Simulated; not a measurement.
# HgTe: alloy series

Take HgTe in the zinc blende structure (space group F-43m, No. 216; a = 6.651 Å) as the base.

The other end (x = 1) is CdTe in the zinc blende structure (space group F-43m, No. 216): 36.23 Å³/atom, gap 0.59 eV.

Cd replaces a fraction x of Hg; each row is one arrangement (x, atoms in the cell, starting space group or random), fully relaxed.

Level of theory: plane-wave PAW DFT at the PBE level (unnamed code 420 eV), scalar-relativistic without spin-orbit coupling.

| Cd fraction x | volume per atom (Å³/atom) |
|---|---|
| 0 | 36.771 |
| 0.25 (Pmm2, 8 atoms) | ? |
| 0.333 (I-4m2, 6 atoms) | 36.594 |
| 0.5 (P-4m2, 8 atoms) | 36.505 |
| 0.5 (I-42d, 8 atoms) | 36.502 |
| 0.75 (P-43m, 8 atoms) | 36.379 |
| 0.75 (I-42m, 8 atoms) | 36.375 |
| 0.75 (P-4m2, 8 atoms) | 36.374 |
| 1 | 36.233 |

Problem. Fit V(x) = (1 − x) V(0) + x V(1) − b x(1 − x) with the ends held (b = 0 is Vegard's rule) to the rows shown and predict the withheld row.

Solution. Least squares on the printed values gives b = -0.02 Å³/atom, against 36.636 Å³/atom from the straight line alone (largest residual 0.007 Å³/atom); this predicts 36.641 Å³/atom, and the run gives 36.640 Å³/atom, in agreement.

Each cell is one ordered arrangement of few atoms, which overstates ordering effects compared with a random alloy. Spin-orbit coupling, missing from the scalar runs, can matter with Hg and Te. Stability against distortions was not tested. All final runs are without spin polarisation.
